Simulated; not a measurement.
# A computed series for BaHCl: pressure series

Start from BaHCl (space group P4/nmm, No. 129; a = 4.4002 Å, c = 7.2372 Å).

Cell and atoms are relaxed at each pressure.

Levels (PAW): r2SCAN (500 eV, no SOC); HSE06 (420 eV, without spin-orbit coupling).

Band gaps by level, all at the geometries relaxed with r2SCAN:

```tsv
case	r2SCAN	HSE06
base	3.79 eV	4.52 eV
pressure −2 GPa	3.98 eV	[?]
pressure −1 GPa	3.88 eV	4.61 eV
pressure 7 GPa	3.21 eV	[?]
pressure 15 GPa	2.72 eV	[?]
pressure 30 GPa	2.00 eV	2.66 eV
pressure 50 GPa	1.25 eV	1.87 eV
pressure 75 GPa	0.48 eV	[?]
```

Q: Some entries are withheld; estimate them.

A: 
- pressure −2 GPa, HSE06: 4.71 eV
- pressure 7 GPa, HSE06: 3.93 eV
- pressure 15 GPa, HSE06: 3.41 eV
- pressure 75 GPa, HSE06: 1.06 eV

Single points use the geometry relaxed with r2SCAN. HSE06 was sampled on its mesh, a few special points and the semilocal edge points, so its gap is an upper bound. Load acts through the strain it causes; cell and atoms are relaxed under it. Stability against distortions was not tested. No other phases were tried under pressure.
